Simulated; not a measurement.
```
CELL_PARAMETERS angstrom
      3.26561     0.00000     0.00000
      0.00000     6.53121     0.00000
      0.00000     0.00000    27.28641
ATOMIC_POSITIONS crystal
  Zn 0.00000 0.00000 0.00323
  Ga 0.00000 0.50000 0.00111
  N  0.50000 0.00000 0.04242
  N  0.50000 0.50000 0.03996
  Ga 0.50000 0.24576 0.08231
  Ga 0.50000 0.75424 0.08231
  N  0.00000 0.25217 0.12332
  N  0.00000 0.74783 0.12332
  Ga 0.00000 0.00000 0.16404
  Ga 0.00000 0.50000 0.16466
  N  0.50000 0.00000 0.20497
  N  0.50000 0.50000 0.20561
  Ga 0.50000 0.24938 0.24636
  Ga 0.50000 0.75062 0.24636
  N  0.00000 0.24897 0.28728
  N  0.00000 0.75103 0.28728
  Ga 0.00000 0.00000 0.32862
  Ga 0.00000 0.50000 0.32810
  N  0.50000 0.00000 0.36985
  N  0.50000 0.50000 0.36863
  Ga 0.50000 0.25108 0.41041
  Ga 0.50000 0.74892 0.41041
  N  0.00000 0.25529 0.45120
  N  0.00000 0.74471 0.45120
  Zn 0.00000 0.00000 0.49128
  Ga 0.00000 0.50000 0.48906
  O  0.50000 0.00000 0.53653
  O  0.50000 0.50000 0.53185
  Zn 0.50000 0.24611 0.57706
  Zn 0.50000 0.75389 0.57706
  O  0.00000 0.25382 0.61924
  O  0.00000 0.74618 0.61924
  Zn 0.00000 0.00000 0.66078
  Zn 0.00000 0.50000 0.66246
  O  0.50000 0.00000 0.70325
  O  0.50000 0.50000 0.70475
  Zn 0.50000 0.24804 0.74623
  Zn 0.50000 0.75196 0.74623
  O  0.00000 0.24754 0.78874
  O  0.00000 0.75246 0.78874
  Zn 0.00000 0.00000 0.83157
  Zn 0.00000 0.50000 0.83008
  O  0.50000 0.00000 0.87477
  O  0.50000 0.50000 0.87223
  Zn 0.50000 0.25321 0.91546
  Zn 0.50000 0.74679 0.91546
  O  0.00000 0.26448 0.95807
  O  0.00000 0.73552 0.95807
```

Method: PBE (plane waves to 420 eV, PAW). No spin–orbit coupling; PBE gaps are too small against experiment. Its k-point mesh 7×4×1, Fermi–Dirac width 0.01 eV.

Task: This cell holds two materials in layers. Name them, and give its gap.

Result: A (001) superlattice of 6 double layers of GaN and 6 of ZnO (both in the zinc blende type), in-plane lattice that of ZnO; at each interface one plane holds the two cations half and half, in a 1x2 pattern; the cell holds Zn12Ga12N12O12 (GaN and ZnO held in this type, which need not be the stable form).
The strain of bulk GaN held on this lattice, in plane and along the normal is +1.53 %, then -1.61 %. The PBE gap of the superlattice over the mesh and listed points off it is under 0.05 eV, a closing that PBE's small gaps can cause, the slope of the mean potential energy in GaN is +0.8 MV/cm × e and the slope of the mean potential energy in ZnO is -1.1 MV/cm × e.
